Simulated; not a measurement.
BAs 18R (hcchhh) (a stacking that need not occur in nature), space group R3m.

```yaml
crystal:
  lattice:
    - [3.38942, 0.00000, 0.00000]
    - [-1.69471, 2.93532, 0.00000]
    - [0.00000, 0.00000, 50.25709]
  atoms:
    - { symbol: B, position: [0.00000, 0.00000, 0.00018] }
    - { symbol: As, position: [0.00000, 0.00000, 0.04194] }
    - { symbol: B, position: [0.66667, 0.33333, 0.05588] }
    - { symbol: As, position: [0.66667, 0.33333, 0.09724] }
    - { symbol: B, position: [0.33333, 0.66667, 0.11109] }
    - { symbol: As, position: [0.33333, 0.66667, 0.15248] }
    - { symbol: B, position: [0.00000, 0.00000, 0.16636] }
    - { symbol: As, position: [0.00000, 0.00000, 0.20814] }
    - { symbol: B, position: [0.33333, 0.66667, 0.22213] }
    - { symbol: As, position: [0.33333, 0.66667, 0.26384] }
    - { symbol: B, position: [0.00000, 0.00000, 0.27783] }
    - { symbol: As, position: [0.00000, 0.00000, 0.31955] }
    - { symbol: B, position: [0.33333, 0.66667, 0.33352] }
    - { symbol: As, position: [0.33333, 0.66667, 0.37527] }
    - { symbol: B, position: [0.00000, 0.00000, 0.38921] }
    - { symbol: As, position: [0.00000, 0.00000, 0.43058] }
    - { symbol: B, position: [0.66667, 0.33333, 0.44442] }
    - { symbol: As, position: [0.66667, 0.33333, 0.48581] }
    - { symbol: B, position: [0.33333, 0.66667, 0.49969] }
    - { symbol: As, position: [0.33333, 0.66667, 0.54148] }
    - { symbol: B, position: [0.66667, 0.33333, 0.55546] }
    - { symbol: As, position: [0.66667, 0.33333, 0.59717] }
    - { symbol: B, position: [0.33333, 0.66667, 0.61116] }
    - { symbol: As, position: [0.33333, 0.66667, 0.65288] }
    - { symbol: B, position: [0.66667, 0.33333, 0.66685] }
    - { symbol: As, position: [0.66667, 0.33333, 0.70860] }
    - { symbol: B, position: [0.33333, 0.66667, 0.72255] }
    - { symbol: As, position: [0.33333, 0.66667, 0.76391] }
    - { symbol: B, position: [0.00000, 0.00000, 0.77776] }
    - { symbol: As, position: [0.00000, 0.00000, 0.81915] }
    - { symbol: B, position: [0.66667, 0.33333, 0.83303] }
    - { symbol: As, position: [0.66667, 0.33333, 0.87481] }
    - { symbol: B, position: [0.00000, 0.00000, 0.88879] }
    - { symbol: As, position: [0.00000, 0.00000, 0.93051] }
    - { symbol: B, position: [0.66667, 0.33333, 0.94450] }
    - { symbol: As, position: [0.66667, 0.33333, 0.98621] }
```

Level of theory: PBE (plane waves to 420 eV, PAW). Spin–orbit coupling is left out; PBE gaps are too small against experiment. Its k-point mesh 9×9×1, Fermi–Dirac width 0.01 eV.

### Question
List the levels next to the gap at Γ of this cell's own (folded) zone, from the top of the valence band (the table ends after a fixed count of bands, which can cut a degenerate set).

### Answer
```csv
band,E − E_v (eV)
v4,-0.099
v3,-0.099
v2,0.000
v1,0.000
c1,2.168
c2,2.177
c3,2.177
c4,2.387
```
